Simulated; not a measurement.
Base system: BeRh in the CsCl type structure (space group Pm-3m, No. 221; a = 2.7529 Å; a cell from a computed database, its experimental status unchecked). Axes: x, y, z lie along the cube axes.

Method: PBEsol (plane waves to 420 eV, PAW, spin-orbit coupling left out).

Before the change:

| Property | Result |
|---|---|
| Shortest interatomic distance | 2.384 Å |

Modification: a free-standing slab of 5 layers (10 atoms, 2 a layer) is cut normal to [110], with 15 Å of vacuum and the in-plane cell held at bulk and the atoms relaxed.

### Question
What does the calculation give for the excess energy per area of both faces and shortest interatomic distance after the change?

### Answer
The excess energy per area of both faces (slab less bulk energy over the cell's area: twice a surface energy) amounts to 5.2 J/m² (uncertain by up to 0.1 J/m²); the shortest interatomic distance drops by 0.086 Å, from 2.384 Å to 2.298 Å.

The excess energy carries the mismatch between the slab's and the bulk's meshes. No phonon test of stability was made. The final runs are not spin-polarised.

The program is a quantum-chemistry and plane-wave code.
